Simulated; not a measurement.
Amorphous B₃₂N₃₂C₄, 68 atoms at 2.01 g/cm³, one PBE-relaxed geometry, zone centre. Methods: PBE, scalar-relativistic without spin-orbit coupling; r2SCAN, scalar-relativistic without spin-orbit coupling; HSE06, scalar-relativistic without spin-orbit coupling. Plane waves to 420 eV (r2SCAN 500 eV); exact exchange is cut at the cell's faces. The spacing is well above the smearing width (0.01 to 0.02 eV) but changes markedly with the k-mesh, so it is a value of this cell and mesh. The higher rungs were started with moments on some atoms, which died out.

A CHGNet melt-quench gave the starting glass, which DFT then relaxed. N atoms were pushed apart under 1.9 Å during the dynamics, to hinder bonds among them. The hot cell started wider than the set density and was brought back towards it in steps. It is the lowest in DFT energy of 2 quenches. It is a model cell: composition and starting density were chosen by hand, and all elements were melted together. No dispersion term was used. Its density started from a set value of 2.01 and ended at 2.01 g/cm³. Cooling (nominally 580 K/ps over its main leg) ran many orders faster than in experiment, which tends to leave more defects and strain. A cell of this size samples the disorder only roughly. The volume was held where the preparation left it, at a PBE pressure of -2.3 GPa (tension). Stress components on the final sampling reach 2.8 GPa. On a 2×2×2 Γ-centred mesh force components of up to 0.19 eV/Å stay, since the relaxation ran on the zone centre alone.

The relaxation ran on the zone centre alone. At PBE the gap is 0.20 eV on a 2×2×2 Γ-centred mesh, and the spacing at the zone centre alone 0.33 eV.

### Question
What zone-centre spacing does r2SCAN give, roughly?

### Answer
0.45 eV (+0.12 eV against PBE).

### Question
What zone-centre spacing does HSE06 give, roughly?

### Answer
0.82 eV (+0.48 eV against PBE).

The highest filled and the lowest empty state spread over these numbers of atoms (participation numbers): PBE: 17.2 and 11.5; r2SCAN: 15.1 and 10.9; HSE06: 13.2 and 9.8.
